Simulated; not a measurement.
A bare Ta wire along [100], 5 atoms a period, stretched and compressed along its axis from its relaxed period of 3.129 Å, atoms relaxed at each length.

All values below come from PBE (plane waves to 420 eV, PAW). Mesh 1×1×20. No spin polarisation, so a magnetic state wasn't tested. One-dimensional cell, images about 11 Å apart. An idealised model, cut from the bulk lattice. Only distortions within the start's symmetry and period were free. Values not marked SOC lack spin–orbit coupling. Buckling under compression is shut out by symmetry and the short period. Energies are free energies at a Fermi–Dirac width of 0.05 eV, from the unstrained cell.

```
strain (%)  energy (meV a period)  axial force (nN)
----------  ---------------------  ----------------
-3.0                          ___               ___
-1.5                          +10             -0.74
0.0                             0              0.00
+1.5                           +8             +0.51
+3.0                          ___               ___
+6.0                         +100             +1.28
```

### Question
Fill in the missing entries.

### Answer

- -3.0, energy (meV a period): +44
- -3.0, axial force (nN): -1.64
- +3.0, energy (meV a period): +30
- +3.0, axial force (nN): +0.94
